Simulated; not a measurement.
Start of a relaxation of (AlAs)4/(InAs)5 zinc blende (111) superlattice on InAs:

```yaml
crystal:
  lattice:
    - [4.37499, 0.00000, 0.00000]
    - [-2.18749, 3.78885, 0.00000]
    - [0.00000, 0.00000, 30.33800]
  atoms:
    - { symbol: Al, position: [0.00000, 0.00000, 0.00000] }
    - { symbol: As, position: [0.00000, 0.00000, 0.07714] }
    - { symbol: Al, position: [0.33333, 0.66667, 0.10285] }
    - { symbol: As, position: [0.33333, 0.66667, 0.17999] }
    - { symbol: Al, position: [0.66667, 0.33333, 0.20570] }
    - { symbol: As, position: [0.66667, 0.33333, 0.28283] }
    - { symbol: Al, position: [0.00000, 0.00000, 0.30855] }
    - { symbol: As, position: [0.00000, 0.00000, 0.38568] }
    - { symbol: In, position: [0.33333, 0.66667, 0.41511] }
    - { symbol: As, position: [0.33333, 0.66667, 0.50340] }
    - { symbol: In, position: [0.66667, 0.33333, 0.53283] }
    - { symbol: As, position: [0.66667, 0.33333, 0.62113] }
    - { symbol: In, position: [0.00000, 0.00000, 0.65056] }
    - { symbol: As, position: [0.00000, 0.00000, 0.73885] }
    - { symbol: In, position: [0.33333, 0.66667, 0.76828] }
    - { symbol: As, position: [0.33333, 0.66667, 0.85657] }
    - { symbol: In, position: [0.66667, 0.33333, 0.88600] }
    - { symbol: As, position: [0.66667, 0.33333, 0.97429] }
```

Method: PBE (plane waves to 420 eV, PAW). Spin–orbit coupling is left out. Its k-point mesh 9×9×1, Fermi–Dirac width 0.01 eV.

Held fixed: cell quantities a, b, angles; free forces relaxed under 0.02 eV/Å.

### Question
What does it relax into, and how much energy is released?

### Answer
The energy falls by 0.325 eV, and the end has space group P3m1, which the start had and the run cannot lower.

```yaml
crystal:
  lattice:
    - [4.37499, 0.00000, 0.00000]
    - [-2.18749, 3.78885, 0.00000]
    - [0.00000, 0.00000, 30.61879]
  atoms:
    - { symbol: Al, position: [0.00000, 0.00000, 0.99524] }
    - { symbol: As, position: [0.00000, 0.00000, 0.07646] }
    - { symbol: Al, position: [0.33333, 0.66667, 0.09971] }
    - { symbol: As, position: [0.33333, 0.66667, 0.18087] }
    - { symbol: Al, position: [0.66667, 0.33333, 0.20413] }
    - { symbol: As, position: [0.66667, 0.33333, 0.28533] }
    - { symbol: Al, position: [0.00000, 0.00000, 0.30837] }
    - { symbol: As, position: [0.00000, 0.00000, 0.38912] }
    - { symbol: In, position: [0.33333, 0.66667, 0.41841] }
    - { symbol: As, position: [0.33333, 0.66667, 0.50564] }
    - { symbol: In, position: [0.66667, 0.33333, 0.53481] }
    - { symbol: As, position: [0.66667, 0.33333, 0.62209] }
    - { symbol: In, position: [0.00000, 0.00000, 0.65128] }
    - { symbol: As, position: [0.00000, 0.00000, 0.73858] }
    - { symbol: In, position: [0.33333, 0.66667, 0.76781] }
    - { symbol: As, position: [0.33333, 0.66667, 0.85508] }
    - { symbol: In, position: [0.66667, 0.33333, 0.88448] }
    - { symbol: As, position: [0.66667, 0.33333, 0.97230] }
```
